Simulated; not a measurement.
The reference is Y$_{3}$Si$_{5}$ (space group P-62m, No. 189; a = 6.591 Å, c = 4.189 Å; a hypothetical phase, not in the database extracts checked).

The values are results of Kohn–Sham DFT with the PBE functional, run with PAW and 420 eV plane waves, no spin-orbit coupling, not measurements.

Base values:

- Pressure = 0.0 GPa

Now apply this change: an isotropic linear strain of −2.38 %, atoms relaxed at fixed cell.

Question: Estimate the effect on the energy relative to the base.

Answer: The energy increases by 27 meV/atom.

Question: Estimate the effect on the pressure.

Answer: The pressure (mean of the normal stresses, compression positive) goes from zero to 6.8 GPa.

Question: How does this affect the largest internal atomic displacement?

Answer: The largest internal atomic displacement is 0.063 Å.

Whether these cells are dynamically stable was not tested. The final runs are not spin-polarised. An odd electron count without spin: Y3Si5.
